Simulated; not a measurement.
Consider GeO2 in the rutile structure (space group P4_2/mnm, No. 136).

```yaml
crystal:
  lattice:
    - [4.48750, 0.00000, 0.00000]
    - [0.00000, 4.48750, 0.00000]
    - [0.00000, 0.00000, 2.90497]
  atoms:
    - { symbol: Ge, position: [0.00000, 0.00000, 0.00000] }
    - { symbol: Ge, position: [0.50000, 0.50000, 0.50000] }
    - { symbol: O, position: [0.30714, 0.30714, 0.00000] }
    - { symbol: O, position: [0.80714, 0.19286, 0.50000] }
    - { symbol: O, position: [0.19286, 0.80714, 0.50000] }
    - { symbol: O, position: [0.69286, 0.69286, 0.00000] }
```

Cartesian axes are those of the cell as printed.

Method: PBE/PAW, scalar-relativistic without spin-orbit coupling.

Before the change:

* **Gap character**: direct at Γ
* **Pressure**: 0.00 GPa
* **Band gap**: 1.23 eV

Modification: the cell is compressed by 0.91 % along y with no lateral relaxation; the atoms relax in the strained cell.

Question: What happens to the energy relative to the base, gap character, largest internal atomic displacement, pressure and band gap?

Answer: The energy grows by 0.7 meV/atom; the gap character stays direct at Γ; the largest internal atomic displacement comes out as 0.013 Å; the pressure (mean of the normal stresses, compression positive) goes from zero to 1.71 GPa; the band gap goes up by 0.088 eV to 1.31 eV.

Stability against distortions was not tested. Labels are those of the standard path for the cell's own space group.
